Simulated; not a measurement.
```
SnO2
1.0
    3.18762     0.00000     0.00000
   -1.59381     2.76056     0.00000
    0.00000     0.00000     4.48784
Sn O
1 2
Direct
  0.00000   0.00000   0.00000
  0.66667   0.33333   0.22053
  0.33333   0.66667   0.77947
```

No spin polarisation.

Method: DFT with r2SCAN+rVV10, PAW potentials and a 500 eV plane-wave cutoff, spin-orbit coupling left out. k-mesh 12×12×8 (Γ-centred); smearing 0.05 eV (Fermi–Dirac).

Task: Predict the band gap and smallest direct gap.

Result: The band gap is 2.52 eV and the smallest direct gap is 2.58 eV.

This is a hypothetical CdI2-type cell (P-3m1), made by putting Sn in place of Si in SiO2 and relaxing, and not the usual rutile SnO2. Its stability was not tested.
